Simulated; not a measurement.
Starting geometry of a relaxation of a model of amorphous Al56O84 on silicon (001), as a machine-learned potential (CHGNet) left it. It is a model cell: composition and starting density were chosen by hand.

```
Al14O21Si18
1.0
   11.60362     0.00000     0.00000
    0.00000    11.60362     0.00000
    0.00000     0.00000    23.66360
Si Al O
72 56 84
Cartesian
  2.00832   1.67554   0.15060
  2.17541   5.73959   0.25879
  1.37844   9.54220   0.81680
  5.96424   2.21525   0.01266
  6.68798   5.80261   0.80662
  6.32846   9.30853  23.51125
 10.21291   1.88609   0.40306
  9.12817   5.77606   0.57458
 10.62954   9.56163   0.54961
  2.05404  11.55964   1.74121
  2.02757   3.76870   1.58014
  2.04841   7.55375   1.80709
  6.06143   0.32844   1.54379
  5.86902   3.85053   1.70735
  5.99609   7.82633   1.63347
  9.85499  11.53931   1.62202
  9.75754   3.79829   1.65073
  9.81571   7.69371   1.71244
  0.09346  11.57632   3.11226
  0.08625   3.79919   3.00831
  0.08171   7.57060   3.14177
  4.06425   0.00904   2.94143
  3.90969   3.81565   2.99465
  4.03861   7.71571   3.00795
  7.89867   0.06973   3.00206
  7.83051   3.75634   3.06659
  7.87414   7.80945   3.06903
  0.03420   1.90410   4.46099
  0.01657   5.64304   4.46679
  0.05207   9.59668   4.43799
  3.95081   1.89503   4.38120
  3.95926   5.73740   4.36293
  3.98980   9.67086   4.32204
  7.83696   1.89775   4.48929
  7.83704   5.73288   4.41004
  7.82612   9.72726   4.39379
  2.00769   1.85137   5.74746
  2.00219   5.69422   5.71119
  2.03543   9.67509   5.67687
  5.86175   1.95311   5.79581
  5.88818   5.68628   5.72645
  5.87535   9.62969   5.71743
  9.70312   1.86958   5.93478
  9.68474   5.66044   5.87851
  9.71593   9.60144   5.80818
  2.01759  11.54480   7.13746
  1.97618   3.75068   7.10864
  1.96359   7.71108   6.93810
  5.77291  11.57877   7.05073
  5.85849   3.88563   7.25249
  5.89076   7.60131   7.03138
  9.67106  11.47207   7.23155
  9.62132   3.76897   7.39106
  9.67373   7.63867   7.17095
  0.09256  11.46919   8.49078
  0.10056   3.80370   8.56857
  0.10246   7.62575   8.36631
  3.94301  11.56997   8.54821
  3.86318   3.82337   8.50777
  3.87571   7.58915   8.25526
  7.61829  11.31179   8.43659
  7.60516   3.81884   8.87749
  7.73327   7.55397   8.55593
  0.02890   1.79819   9.86554
  0.71645   5.79543   9.69013
  0.39353   9.50058   9.70671
  4.28188   1.98247   9.91959
  3.17589   5.77973   9.59261
  4.38619   9.44544   9.55011
  6.58732   2.18697  10.38737
  7.83246   5.80536  10.15904
  6.81294   9.44255   9.60342
  5.07168   7.54978  11.02686
  9.16433   9.83174  21.56741
  7.66899   7.17369  22.41454
  1.54308   5.22642  16.84562
  3.42060  10.15558  18.85376
  7.81152   6.50165  19.38245
 10.20084   4.64702  18.74718
  6.15920   8.96217  20.53697
  6.15686   2.68345  12.75172
  1.00507   0.02626  12.69479
  8.43656   9.46192  18.53977
 10.71432   1.55432  14.53626
  3.78480   5.06117  12.68982
  1.91942   8.88179  11.56234
  3.49283   7.56662  19.64431
  8.31513   2.38272  14.15448
  3.42018   9.45045  21.91805
  0.42246   0.57882  18.43972
  0.15505   1.84348  21.73655
  1.04977   7.91107  22.02615
  3.88861   6.93053  15.79831
  8.04231   3.38944  19.13618
  8.29609   9.40996  15.23966
 10.68450   7.72754  19.41101
  0.34930   5.32966  21.31605
  5.44804   5.00307  14.73587
  4.61225   1.98408  20.73369
  1.78939   3.40825  14.46258
  9.70978   9.76229  12.74330
  6.34435   9.49184  13.25779
  2.16102   0.51700  20.40699
  7.35926   0.34616  19.83954
  9.71449   0.64428  11.65754
  1.35035   8.29948  17.21962
  7.65690   4.51891  22.18214
  6.08688   4.51599  17.03313
  4.89007   9.62928  15.92896
  8.39629   1.51763  21.93928
 11.32644   6.87369  11.78700
  9.06491   4.86701  12.38030
  6.91894  11.42481  11.07934
  5.52976   0.51457  17.95182
  1.13199   3.87281  19.11245
  8.94568   0.39429  16.99638
  8.06918   7.57417  12.10701
  2.82624   2.36149  17.75865
  8.59948   6.11421  14.99766
  6.86847   7.18204  16.85059
  2.57979   2.24932  11.63508
 11.32576  10.58496  15.66528
  3.51742   4.96889  21.25384
  4.31377   0.15992  13.30384
  5.64415   4.81503  19.60252
  4.53058   2.20578  15.49426
 11.00556   4.73936  14.43709
  2.46229   9.80547  14.63239
 11.20729   4.03134  20.22731
  0.33837   0.27357  14.55917
  6.45999   5.91062  18.26148
  9.25046   1.53311  15.66582
  0.06602   2.97838  14.33198
  4.26497   6.00705  19.90620
  9.58250   1.50801  13.19163
  7.78811   7.90094  18.21390
  3.44913   5.49191  22.89889
  7.06110   7.44249  20.69498
 10.88930  11.54923  17.19156
  2.59098   3.69757  12.88741
  9.95309   8.10960  12.03867
  9.57726   6.31242  19.32149
  5.25985   9.24436  22.13528
  0.28206   1.90232  23.64746
 10.95906  11.00819  12.20987
  8.04583   1.97353  20.22880
  3.24783  10.71765  20.64533
  7.35864   4.81291  20.36468
  7.35208   0.61521  17.90655
  6.27390   3.47106  18.46038
  2.22311   6.84691  16.62834
  9.13615   3.97387  14.02191
  3.83948  10.97039  14.86647
  0.90398   6.22897  22.82957
  1.98237  11.31562  18.58515
  4.68158  10.58848  17.53726
 10.00099   9.90425  14.67605
  7.35848   2.82146  22.72905
  2.74158   0.80545  12.76644
  9.61829   9.16326  19.87702
  5.59518   0.81213  19.73151
  5.65801  10.91678  12.45993
  2.55171   4.14094  17.92584
  3.15309   1.86245  19.64202
  1.01312   2.21569  18.08808
  1.78443  10.02154  13.04581
  0.11730   7.08857  20.68338
 10.85541   5.38234  12.73333
  7.13261  10.13062  19.58132
  7.03640   5.55426  15.77569
  5.82327   3.38254  15.64327
  1.19194   4.92461  15.14865
  6.38396  10.86446   0.24281
 10.54446   9.33979  22.49925
  4.70430   8.84624  19.59722
  0.89436   1.62040  11.38016
  5.36949   4.26822  13.07882
 10.20169   5.81035  15.54703
  8.16404   6.21916  13.27653
  4.74913   3.75891  20.71954
  2.73284   7.90570  21.19877
  4.01877   6.00327  11.21309
  8.51310  10.97599  11.83452
  7.73632   9.00774  22.50796
  6.45153   9.91202  15.03675
  0.27535   0.73423  20.25748
  3.73644   8.94313  11.15114
  1.17446   9.56930  15.89976
 10.08510   1.73192  10.36974
  1.84248   9.45172  22.81760
  0.21244   5.03887  18.00755
  5.05480   1.64805  13.89801
 11.39495   8.25406  17.93284
  4.06144   6.08310  14.13791
  5.31307   7.95236  16.59687
  8.61069  10.19807  16.91779
  1.25820   7.47314  12.36293
  8.94965   5.83715  22.40337
  4.93717   1.78120  22.44135
  4.61274   5.37896  16.40382
  2.78451   2.54754  15.63253
  6.40563   5.75983  22.73274
  4.40932   1.62734  17.19967
  8.13575   7.72598  15.68040
 10.05309   1.89489  22.30505
  8.09513   9.08953  13.35098
  1.93720   1.30834  22.07153
  2.56271   8.61206  18.47741
  1.90511   4.66841  20.58548
  8.38244  11.42415  21.33766
  3.56703   8.57056  15.11803
  6.07053   7.92776  12.44762
```

Calculation: PBE, scalar-relativistic without spin-orbit coupling (plane waves to 420 eV, PAW). Sampling: the zone centre alone; Fermi-Dirac width 0.05 eV; no spin polarisation. The cell may change along c alone.

Neighbours within Si-Si 2.60 Å, Si-Al 2.55 Å, Si-O 2.12 Å, Al-Al 2.66 Å, Al-O 2.40 Å, O-O 1.58 Å count as bonded. Two cations that share two anions don't count as bonded, nor two that share one unless they lie closer than Si-Si 2.38 Å, Si-Al 2.48 Å, Al-Al 2.59 Å.

### Question
What does the relaxation do?

### Answer
The energy falls by 30 meV/atom in 47 steps, and the largest force component goes from 1.22 to 0.015 eV/Å. The run converged. The volume changes by -0.8 %, to 3161.2 Å³ (the energy change holds a step of up to some meV/atom where a fresh plane-wave basis is taken at the new cell). Stress components of up to 3.4 GPa stay. Mean coordination at one set of cut-offs (metal atoms count anions alone where O, N, F or Cl are present; crystal and film together): Si 3.93 to 3.92, Al 4.07 to 4.09, O 2.95 to 2.96.

### Question
Which 6 atoms move most, and how (Å, apart from the cell's own change and a common shift)?

### Answer

```tsv
atom	dx	dy	dz
Al97	0.39	-0.87	0.76
Si69	-1.12	0.06	-0.21
Al79	-0.18	0.56	-0.93
O129	0.36	-0.69	0.55
Si72	0.27	-0.67	0.33
O184	-0.23	0.47	-0.46
```
